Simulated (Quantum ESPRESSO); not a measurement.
Output of a Quantum ESPRESSO run (abridged):

```
     Message from routine setup:
     using ibrav=0 with symmetry is DISCOURAGED, use correct ibrav instead
     G-vector sticks info
     --------------------
     sticks:   dense  smooth     PW     G-vecs:    dense   smooth      PW
     Sum        4187    3349    909               184101   131663   18537

     bravais-lattice index     =            0
     lattice parameter (alat)  =      16.6315  a.u.
     unit-cell volume          =    3852.4319 (a.u.)^3
     number of atoms/cell      =           40
     number of atomic types    =            3
     number of electrons       =       120.00
     number of Kohn-Sham states=           72
     kinetic-energy cutoff     =      40.0000  Ry
     charge density cutoff     =     200.0000  Ry
     scf convergence threshold =      1.0E-09
     mixing beta               =       0.7000
     number of iterations used =            8  plain     mixing
     Exchange-correlation= SLA  PW   PSX  PSC
                           (   1   4  10   8   0   0   0)

     crystal axes: (cart. coord. in units of alat)
               a(1) = (   0.811081  -0.584934   0.000000 )
               a(2) = (   0.811081   0.584934   0.000000 )
               a(3) = (  -0.408979   0.000000   0.882549 )

     reciprocal axes: (cart. coord. in units 2 pi/alat)
               b(1) = (  0.616461 -0.854798  0.285672 )
               b(2) = (  0.616461  0.854798  0.285672 )
               b(3) = ( -0.000000  0.000000  1.133081 )

     ./ba_pbesol_v1.uspp.F.UPF
     Pseudo is Ultrasoft + core correction, Zval = 10.0
     Using radial grid of  907 points,  7 beta functions with:
     Q(r) pseudized with  6 coefficients,  rinner =    1.700   1.700   1.700
                                                       1.700   1.700   1.700
                                                       1.700

     ./al_pbesol_v1.uspp.F.UPF
     Pseudo is Ultrasoft + core correction, Zval =  3.0
   [... lines left out ...]
        37        H      tau(  37) = (   0.8533154  -0.1207069   0.1110865  )
        38        H      tau(  38) = (   0.3598683   0.1207069   0.7714627  )
        39        H      tau(  39) = (   0.5643577  -0.1207069   0.3301881  )
        40        H      tau(  40) = (   0.6488260   0.1207069   0.5523610  )

     number of k points=     6  Gaussian smearing, width (Ry)=  0.0007
                       cart. coord. in units 2pi/alat
        k(    1) = (   0.0000000   0.0000000   0.0000000), wk =   0.1666667
        k(    2) = (   0.0000000   0.0000000   0.3776938), wk =   0.3333333
        k(    3) = (  -0.3082305  -0.4273990  -0.1428359), wk =   0.3333333
        k(    4) = (  -0.3082305  -0.4273990   0.2348579), wk =   0.6666667
        k(    5) = (  -0.6164611   0.0000000  -0.2856719), wk =   0.1666667
        k(    6) = (  -0.6164611   0.0000000   0.0920219), wk =   0.3333333

     Dense  grid:   184101 G-vectors     FFT dimensions: (  75,  75,  80)

     Smooth grid:   131663 G-vectors     FFT dimensions: (  72,  72,  72)

     Initial potential from superposition of free atoms

     starting charge     119.8798, renormalised to     120.0000

     negative rho (up, down):  7.710E-01 0.000E+00
     Self-consistent Calculation

     iteration #  1     ecut=    40.00 Ry     beta= 0.70
     Davidson diagonalization with overlap
     ethr =  1.00E-02,  avg # of iterations =  2.7

     negative rho (up, down):  7.350E-01 0.000E+00

     total energy              =    -621.20051036 Ry
     estimated scf accuracy    <       1.90438240 Ry

     iteration #  2     ecut=    40.00 Ry     beta= 0.70
     Davidson diagonalization with overlap
     ethr =  1.59E-03,  avg # of iterations =  2.0

     negative rho (up, down):  7.242E-01 0.000E+00

     total energy              =    -621.48958353 Ry
     estimated scf accuracy    <       0.07010636 Ry

     iteration #  3     ecut=    40.00 Ry     beta= 0.70
     Davidson diagonalization with overlap
     ethr =  5.84E-05,  avg # of iterations = 10.5

     negative rho (up, down):  7.177E-01 0.000E+00

     total energy              =    -621.50894648 Ry
     estimated scf accuracy    <       0.00948004 Ry

   [... 5 blocks of this kind left out ...]

     iteration #  9     ecut=    40.00 Ry     beta= 0.70
     Davidson diagonalization with overlap
     ethr =  3.22E-11,  avg # of iterations =  3.0

     negative rho (up, down):  7.117E-01 0.000E+00

     total energy              =    -621.51147259 Ry
     estimated scf accuracy    <          5.4E-09 Ry

     iteration # 10     ecut=    40.00 Ry     beta= 0.70
     Davidson diagonalization with overlap
     ethr =  4.53E-12,  avg # of iterations =  2.2

     negative rho (up, down):  7.117E-01 0.000E+00
     End of self-consistent calculation

          k = 0.0000 0.0000 0.0000 ( 16473 PWs)   bands (ev):

   -21.9897 -21.9695 -21.9680 -21.9541 -21.8162 -21.7949 -21.7947 -21.7939
    -7.6106  -7.5734  -7.4966  -7.4795  -7.4766  -7.4298  -7.4282  -7.3662
    -7.2415  -7.2163  -7.2031  -7.1970  -7.1372  -7.1090  -7.0613  -7.0369
    -6.9893  -6.9769  -6.9608  -6.9520  -6.9447  -6.9435  -6.8993  -6.8860
    -2.2418  -1.4391  -1.3998  -1.3394   0.9025   1.0157   1.2335   1.4155
     1.4809   1.4942   1.6364   1.8799   1.8974   1.9485   1.9909   2.0199
     2.8434   3.0577   3.1858   3.2123   3.3467   3.4706   3.4951   3.5382
     3.5920   4.0210   4.0814   4.1908   7.1252   7.5242   7.5480   7.6182
     7.7771   8.2014   8.2673   8.3148   8.3965   8.4522   8.5573   8.6941

          k = 0.0000 0.0000 0.3777 ( 16464 PWs)   bands (ev):

   -21.9856 -21.9772 -21.9618 -21.9567 -21.8121 -21.8028 -21.7933 -21.7914
    -7.5885  -7.5584  -7.5415  -7.4969  -7.4319  -7.4310  -7.3798  -7.3625
    -7.3086  -7.2518  -7.1686  -7.1529  -7.1187  -7.1079  -7.0595  -7.0420
    -7.0247  -6.9887  -6.9702  -6.9597  -6.9501  -6.9338  -6.9102  -6.8928
    -2.0082  -1.5741  -1.4264  -1.3923   0.9945   1.0015   1.0635   1.2415
     1.5183   1.6198   1.6572   1.7494   1.8448   1.9353   2.1193   2.1851
     2.8482   2.9641   3.1054   3.1139   3.2406   3.3440   3.5063   3.6296
     3.7612   3.9556   4.2524   4.2666   7.4758   7.6331   7.7826   7.8225
     7.9822   8.1528   8.1799   8.2709   8.3890   8.4379   8.5562   8.6789

   [... 4 blocks of this kind left out ...]

     the Fermi energy is     5.1564 ev

!    total energy              =    -621.51147260 Ry
     estimated scf accuracy    <          4.4E-10 Ry
     smearing contrib. (-TS)   =      -0.00000000 Ry
     internal energy E=F+TS    =    -621.51147260 Ry

     The total energy is F=E-TS. E is the sum of the following terms:
     one-electron contribution =     -51.09836129 Ry
     hartree contribution      =      63.95109707 Ry
     xc contribution           =    -257.19470024 Ry
     ewald contribution        =    -377.16950813 Ry

     convergence has been achieved in  10 iterations

     negative rho (up, down):  7.117E-01 0.000E+00

     Forces acting on atoms (cartesian axes, Ry/au):

     atom    1 type  1   force =    -0.00110216   -0.00144144    0.00247245
     atom    2 type  1   force =     0.00110216    0.00144144   -0.00247245
     atom    3 type  1   force =     0.00110216   -0.00144144   -0.00247245
     atom    4 type  1   force =    -0.00110216    0.00144144    0.00247245
     atom    5 type  1   force =     0.00160732   -0.00271909    0.00211057
     atom    6 type  1   force =    -0.00160732    0.00271909   -0.00211057
   [... 29 lines left out ...]
     atom   36 type  3   force =     0.00681708    0.00334933   -0.00043909
     atom   37 type  3   force =     0.00042841   -0.00025599   -0.00008422
     atom   38 type  3   force =    -0.00042841    0.00025599    0.00008422
     atom   39 type  3   force =    -0.00042841   -0.00025599    0.00008422
     atom   40 type  3   force =     0.00042841    0.00025599   -0.00008422

     Total force =     0.035575     Total SCF correction =     0.000051

     negative rho (up, down):  7.117E-01 0.000E+00
          total   stress  (Ry/bohr**3)                   (kbar)     P=      -14.91
  -0.00011047  -0.00000000  -0.00000375          -16.25       -0.00       -0.55
   0.00000000  -0.00009743  -0.00000000            0.00      -14.33       -0.00
  -0.00000375   0.00000000  -0.00009620           -0.55        0.00      -14.15

   JOB DONE.
```

Problem. What input produced this log?

Solution. Other spellings and defaults could give the same log, and not every line can be read from it. The input that was run (DFT, PBEsol, plane waves, GBRV 1.5 ultrasoft (PBESOL) pseudopotentials):

```fortran
&control
    calculation = 'scf'
    prefix = 'ba2alh7'
    outdir = './work'
    pseudo_dir = './'
    tprnfor = .true.
    tstress = .true.
/
&system
    ibrav = 0
    nat = 40
    ntyp = 3
    ecutwfc = 40
    ecutrho = 200
    occupations = 'smearing'
    smearing = 'gauss'
    degauss = 0.000734986
/
&electrons
    conv_thr = 1.0d-9
    mixing_beta = 0.7
/
ATOMIC_SPECIES
Ba   137.3270  ba_pbesol_v1.uspp.F.UPF
Al    26.9815  al_pbesol_v1.uspp.F.UPF
H      1.0080  h_pbesol_v1.4.uspp.F.UPF
ATOMIC_POSITIONS crystal
Ba    0.740790000    0.071330000    0.481530000
Ba    0.259210000    0.928670000    0.518470000
Ba    0.928670000    0.259210000    0.018470000
Ba    0.071330000    0.740790000    0.981530000
Ba    0.718920000    0.567740000    0.479070000
Ba    0.281080000    0.432260000    0.520930000
Ba    0.432260000    0.281080000    0.020930000
Ba    0.567740000    0.718920000    0.979070000
Al    0.680870000    0.968250000    0.801260000
Al    0.319130000    0.031750000    0.198740000
Al    0.031750000    0.319130000    0.698740000
Al    0.968250000    0.680870000    0.301260000
H     0.607960000    0.895120000    0.580910000
H     0.392040000    0.104880000    0.419090000
H     0.104880000    0.392040000    0.919090000
H     0.895120000    0.607960000    0.080910000
H     0.621130000    0.175670000    0.779580000
H     0.378870000    0.824330000    0.220420000
H     0.824330000    0.378870000    0.720420000
H     0.175670000    0.621130000    0.279580000
H     0.489510000    0.981270000    0.826730000
H     0.510490000    0.018730000    0.173270000
H     0.018730000    0.510490000    0.673270000
H     0.981270000    0.489510000    0.326730000
H     0.746230000    0.052790000    0.023370000
H     0.253770000    0.947210000    0.976630000
H     0.947210000    0.253770000    0.476630000
H     0.052790000    0.746230000    0.523370000
H     0.753100000    0.764960000    0.818020000
H     0.246900000    0.235040000    0.181980000
H     0.235040000    0.246900000    0.681980000
H     0.764960000    0.753100000    0.318020000
H     0.874250000    0.961130000    0.785450000
H     0.125750000    0.038870000    0.214550000
H     0.038870000    0.125750000    0.714550000
H     0.961130000    0.874250000    0.285450000
H     0.660950000    0.454590000    0.125870000
H     0.339050000    0.545410000    0.874130000
H     0.545410000    0.339050000    0.374130000
H     0.454590000    0.660950000    0.625870000
K_POINTS automatic
2 2 3  0 0 0
CELL_PARAMETERS angstrom
   7.138340000    -5.148010000     0.000000000
   7.138340000     5.148010000     0.000000000
  -3.599429000     0.000000000     7.767330000
```

The starting cell comes from a database of computed structures (which also holds hypothetical and non-ambient phases and stackings), without a prior relaxation at this level.
